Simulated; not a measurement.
AgI in the rock salt structure (space group Fm-3m, No. 225; a model cell, its experimental status unchecked)

```
CELL_PARAMETERS angstrom
      0.00000     3.07907     3.07907
      3.07907     0.00000     3.07907
      3.07907     3.07907     0.00000
ATOMIC_POSITIONS crystal
  I  0.00000 0.00000 0.00000
  Ag 0.50000 0.50000 0.50000
```

Calculations: PBE (plane waves to 420 eV, PAW, spin-orbit coupling left out). Settings: 9×9×9 k-points, 0.05 eV Fermi–Dirac smearing.

The volume per atom is 29.19 Å³. The density is 6.68 g/cm³ and the band gap comes out as 0.72 eV, indirect, L → X. The electron mass is 0.43 mₑ along k, 0.23 mₑ across and the lowest conduction-band minima above the VBM comes out as X along ⟨100⟩ 0.72 eV; Γ 0.99 eV. The total energy is -7551.910 eV/atom (σ→0; compares only within this code and set-up).

Spin-orbit coupling, missing from the scalar runs, can matter with I. Masses are band curvatures over ±0.01 Å⁻¹ around the edge. Along k means along the line from Γ to the band edge. No phonon test of stability was made. This is not the structure that AgI has at room temperature and ambient pressure.

The program is a quantum-chemistry and plane-wave code.
